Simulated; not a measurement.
# Input and output of a self-consistent single point for InN (P6_3mc, 12 atoms in the cell) (unnamed code)

Method: PBE, PAW files (plane waves; the unnamed code).

The input file:

Unnamed-code input:
```yaml
# InN
crystal:
  lattice:
    - [3.504722, 0.000000, 0.000000]
    - [-1.752361, 3.035178, 0.000000]
    - [0.000000, 0.000000, 17.197520]
  atoms:
    - { symbol: In, position: [0.000000, 0.000000, 0.000000] }
    - { symbol: In, position: [0.000000, 0.000000, 0.500000] }
    - { symbol: In, position: [0.666667, 0.333333, 0.833250] }
    - { symbol: In, position: [0.333333, 0.666667, 0.333250] }
    - { symbol: In, position: [0.666667, 0.333333, 0.166500] }
    - { symbol: In, position: [0.333333, 0.666667, 0.666500] }
    - { symbol: N, position: [0.000000, 0.000000, 0.874600] }
    - { symbol: N, position: [0.000000, 0.000000, 0.374600] }
    - { symbol: N, position: [0.666667, 0.333333, 0.707850] }
    - { symbol: N, position: [0.333333, 0.666667, 0.207850] }
    - { symbol: N, position: [0.666667, 0.333333, 0.041500] }
    - { symbol: N, position: [0.333333, 0.666667, 0.541500] }
kpoints:
  mp_grid: { grid: [9, 9, 2] }
hamiltonian:
  xc: pbe
  pseudopotentials: { paw: { folder: ./paw }, kind: paw }
scf:
  occupations: { method: cold, width: 0.1 }
output:
  forces: true
  eigenvalues: true
  stress: true
```

Output (repeated stretches shortened):

```
WARN the atoms were moved onto the symmetric positions of the space group found under crystal.symmetry.tolerance 1.0e-5 (fractional …
WARN basis.ecutwfc = 420 eV, the default
WARN dft: RAYON_NUM_THREADS=1 ignored (pool sized by the plan → 1); use --threads N
Pseudopotentials: kind: paw
Pseudopotential: In, paw, valence charge 13
Pseudopotential: N, paw, valence charge 5
Crystal: 12 atoms, lattice volume = 182.938 Å³
Basis set: ecut = 420 eV, 3567 PW (Γ), exchange–correlation on 48×48×240 points (8 copies of the dense FFT grid, shifted against one another)
Bands: 66, of which v1, the nominal top of the filled ones, is band 54 counted from 1 (53 counted from 0)
Symmetry: 12 space group operations
Space group: P63mc (ITA 186), of the structure as read, at distance tolerance 5.7e-5 Å
k-points: 24 of 162
Initial density: superposition of atomic densities (chi_scale 0.1, normalization cell, long waves kept (reshape's long-wave potential 0.00 eV rms))
Initial wavefunctions: pseudopotential atomic-orbital guess
Eigensolver: davidson
Functional: x = pbe(κ = 0.804, μ = 0.2195149727645171), c = pbe(β = 0.06672455060314922)
SCF iter   1: F=—  HF=-35893.322743 eV  |F-HF|=—  |Δ(HF+E_count)|=         —  Δρ=7.58e-2  dr2=1.40e1  ethr=3.10e-3  ⟨swp⟩=6.4  Hψ=5756  notcnv=0  defer=1
all-band conjugate gradients solve this SCF's bands
preconditioner: auto → Resta (q_TF=auto, 2.499 Å⁻¹)
SCF iter   2: F=—  HF=-35890.520854 eV  |F-HF|=—  |Δ(HF+E_count)|=    2.80e0  S|Δr|=   1.53e-5  Δρ=3.56e-2  dr2=3.07e0  ethr=3.10e-3  ⟨swp⟩=2.1  Hψ=2406  notcnv=0  defer=149
preconditioner: auto → Kerker (q_TF=auto, 2.499 Å⁻¹)
SCF iter   3: F=—  HF=-35889.825001 eV  |F-HF|=—  |Δ(HF+E_count)|=   6.96e-1  S|Δr|=    0.00e0  Δρ=7.89e-3  dr2=1.07e-1  ethr=2.84e-3  ⟨swp⟩=2.0  Hψ=2007  notcnv=0  defer=149
SCF iter   4: F=—  HF=-35889.830693 eV  |F-HF|=—  |Δ(HF+E_count)|=   5.69e-3  S|Δr|=    0.00e0  Δρ=1.76e-3  dr2=6.71e-3  ethr=9.90e-5  ⟨swp⟩=2.1  Hψ=2960  notcnv=0  defer=149
SCF iter   5: F=—  HF=-35889.836171 eV  |F-HF|=—  |Δ(HF+E_count)|=   5.48e-3  S|Δr|=    0.00e0  Δρ=4.81e-4  dr2=6.18e-4  ethr=6.21e-6  ⟨swp⟩=2.5  Hψ=2499  notcnv=0  defer=149
SCF iter   6: F=—  HF=-35889.836529 eV  |F-HF|=—  |Δ(HF+E_count)|=   3.58e-4  S|Δr|=    0.00e0  Δρ=1.74e-4  dr2=7.26e-5  ethr=5.72e-7  ⟨swp⟩=2.0  Hψ=2532  notcnv=0  defer=149
SCF iter   7: F=—  HF=-35889.836736 eV  |F-HF|=—  |Δ(HF+E_count)|=   2.06e-4  S|Δr|=    0.00e0  Δρ=3.98e-5  dr2=1.02e-5  ethr=6.72e-8  ⟨swp⟩=2.2  Hψ=2337  notcnv=0  defer=149
SCF iter   8: F=—  HF=-35889.836737 eV  |F-HF|=—  |Δ(HF+E_count)|=   1.11e-6  S|Δr|=    0.00e0  Δρ=1.57e-5  dr2=3.14e-6  ethr=9.43e-9  ⟨swp⟩=2.6  Hψ=2444  notcnv=0  defer=149
SCF iter   9: F=—  HF=-35889.836736 eV  |F-HF|=—  |Δ(HF+E_count)|=   3.48e-7  S|Δr|=    0.00e0  Δρ=6.73e-6  dr2=6.02e-7  ethr=2.91e-9  ⟨swp⟩=2.0  Hψ=1839  notcnv=0  defer=149
SCF iter  10: F=-35889.836736 eV  HF=-35889.836736 eV  |F-HF|=2.39e-8  |Δ(HF+E_count)|=   1.17e-7  S|Δr|=    0.00e0  Δρ=3.29e-6  dr2=7.57e-8  ethr=9.26e-11  ⟨swp⟩=10.5  Hψ=7350  notcnv=0
SCF 1 converged in 10 iterations: F = -35889.836736 eV  dr2 = 7.57e-8
SCF converged after 10 iterations
Stability not checked (fill_not_monotonic)
Free energy (F): -35889.836736 eV
Harris-Foulkes:  -35889.836736 eV  (|F-HF|=2.39e-8)
Internal energy: -35889.840507 eV  (E = F + TS)
E sigma→0 (E₀):  -35889.837993 eV
Entropy (-TS):   0.003771 eV (0.314 meV/atom)
Fermi energy:    9.843299 eV
Step filling:    the computed levels leave a gap of 0.0000 eV = 0.0 smearing widths
--- Per-component energies (eV) ---
  E_band       = 18.678887
  E_kinetic    = 2086.886381
  E_local      = -7053.888610  (includes V_loc(G=0)·N_el)
  E_nonlocal   = 2182.554370
  E_hartree    = 2795.113574
  E_xc         = -1208.306028
  E_vxc        = -981.836242  (∫ρ·V_xc dr)
  E_paw        = -26038.968510  (= ΣΔE_a)
  E_vpaw       = -1805.269013  (= ΣTr[D̂ρ^β])
  E_aug_tail   = 0.006016  (compensation charges beyond the density's cutoff)
  E_ewald      = -8653.237700
  E_smearing   = 0.003771  (= −TS)
  E_closure    = 0.000000  (closes the sum)
  Σ components = -35889.836736   (vs F -35889.836736, Δ=0.00e0)
--- Forces (eV/Å), atoms counted from 1 ---
  atom   1  In     0.00000000     0.00000000    -0.10276547
  atom   2  In     0.00000000    -0.00000000    -0.10276547
  atom   3  In     0.00000000    -0.00000000    -0.02641730
  atom   4  In     0.00000000     0.00000000    -0.02641730
  atom   5  In     0.00000000     0.00000000     0.00786029
  atom   6  In    -0.00000000    -0.00000000     0.00786029
  atom   7  N      0.00000000     0.00000000     0.08531088
  atom   8  N      0.00000000    -0.00000000     0.08531088
  atom   9  N     -0.00000000     0.00000000     0.07105616
  atom  10  N     -0.00000000    -0.00000000     0.07105616
  atom  11  N      0.00000000    -0.00000000    -0.03505155
  atom  12  N      0.00000000     0.00000000    -0.03505155
  max |Σ_I F_I| component: 1.40e-5 eV/Å
--- Stress (GPa, compression-positive) ---
        7.776570       0.000000       0.000000
       -0.000000       7.776570       0.000000
        0.000000       0.000000       6.648088
  P = ⅓ Tr σ = 7.4004 GPa (74.004 kbar)
  The stress holds the Pulay correction. Without it, at fixed plane waves, as pw.x and ABINIT print it: P = 7.2179 GPa
--- Band table (eV; the first three rows and the last of 24) ---
  k-point 0: bands = ["-5.0557", "-5.0091", "-4.9721", "-4.9000", "-4.8798", "-4.8736", "-3.5853", "-3.5831", "-3.5831", "-3.5685", "-3.5685", "-3.5275", "-3.5275", "-3.5169", "-3.5169", "-3.4825", "-3.4825", "-3.4787", "-3.4787", "-3.2540", [...]
  k-point 1: bands = ["-5.0394", "-5.0394", "-4.9323", "-4.9323", "-4.8734", "-4.8734", "-3.5767", "-3.5767", "-3.5767", "-3.5767", "-3.5210", "-3.5210", "-3.5210", "-3.5210", "-3.5031", "-3.5031", "-3.4809", "-3.4809", "-3.4809", "-3.4809", [...]
  k-point 2: bands = ["-5.0516", "-5.0099", "-4.9726", "-4.9060", "-4.8878", "-4.8766", "-3.5673", "-3.5599", "-3.5421", "-3.5395", "-3.5098", "-3.5045", "-3.5006", "-3.4842", "-3.4736", "-3.4686", "-3.4494", "-3.4473", "-3.4449", "-3.2767", [...]
  k-point 23: bands = ["-5.0734", "-5.0734", "-5.0312", "-5.0312", "-5.0161", "-5.0161", "-3.4973", "-3.4973", "-3.4401", "-3.4401", "-3.3868", "-3.3868", "-3.3223", "-3.3223", "-3.3194", "-3.3194", "-3.3000", "-3.3000", "-3.2490", "-3.2490", [...]
```

The run converged in 10 iterations.

The starting cell was generated: these elements placed on a structure prototype, without a prior relaxation; it need not be a known phase or ordering of this composition. Its lattice was rescaled by a random factor within 2.5 % of one. With a pressure of about 7 GPa the cell is away from its equilibrium volume at this level. The unnamed code's pressure includes its estimate of the finite-basis (Pulay) stress. The run gives no clean gap (levels at the Fermi energy touch, overlap or are partly filled at this smearing), which alone does not show that the compound is a metal.
